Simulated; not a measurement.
Start from BN in the zinc blende structure (space group F-43m, No. 216; a = 3.625 Å).

It is then changed as follows: the cell is scaled by 0.9861 in all directions; the atoms relax in the strained cell.

Levels (PAW): PBE (420 eV, no spin-orbit coupling); r2SCAN (500 eV, scalar-relativistic without spin-orbit coupling); HSE06 (420 eV, no spin-orbit coupling); PBE+SOC (420 eV, noncollinear with spin-orbit coupling).

One geometry, relaxed with PBE, under each level:

Notes on the quantities. hole mass: degenerate bands, along [100].

The valence-band top lists the three highest levels at Γ (Kramers pairs under SOC), from the VBM.

```json
[
 {"level": "PBE", "band gap": "4.51 eV", "lowest conduction level above the VBM at special points": "X 4.51 eV; K 7.02 eV; U 7.02 eV; Γ 8.99 eV", "valence-band top at Γ": "0.00, 0.00, 0.00 eV", "electron mass": "0.90 mₑ along k, 0.30 mₑ across (at X)", "hole mass": "0.52 mₑ (at Γ)", "pressure": "16.84 GPa"},
 {"level": "r2SCAN", "band gap": "5.04 eV", "lowest conduction level above the VBM at special points": "X 5.04 eV; K 7.63 eV; U 7.63 eV; Γ 9.74 eV", "valence-band top at Γ": "–", "electron mass": "0.86 mₑ along k, 0.29 mₑ across (at X)", "hole mass": "0.50 mₑ (at Γ)", "pressure": "12.23 GPa"},
 {"level": "HSE06", "band gap": "5.83 eV", "lowest conduction level above the VBM at special points": "X 5.83 eV; K 8.48 eV; U 8.48 eV; Γ 10.74 eV", "valence-band top at Γ": "–", "electron mass": "–", "hole mass": "–", "pressure": "–"},
 {"level": "PBE+SOC", "band gap": "4.50 eV", "lowest conduction level above the VBM at special points": "X 4.50 eV; K 7.01 eV; U 7.01 eV; Γ 8.98 eV", "valence-band top at Γ": "0.00, 0.00, -0.02 eV", "electron mass": "0.90 mₑ along k, 0.30 mₑ across (at X)", "hole mass": "0.52 mₑ (at Γ)", "pressure": "16.84 GPa"}
]
```

Single points use the geometry relaxed with PBE. Their cutoffs differ, which shifts pressures a little. HSE06 gaps are upper bounds (no full band path). The spin-orbit shifts are approximate. Masses are band curvatures over ±0.01 Å⁻¹ around the edge. Along k means along the line from Γ to the band edge. Whether these cells are dynamically stable was not tested.
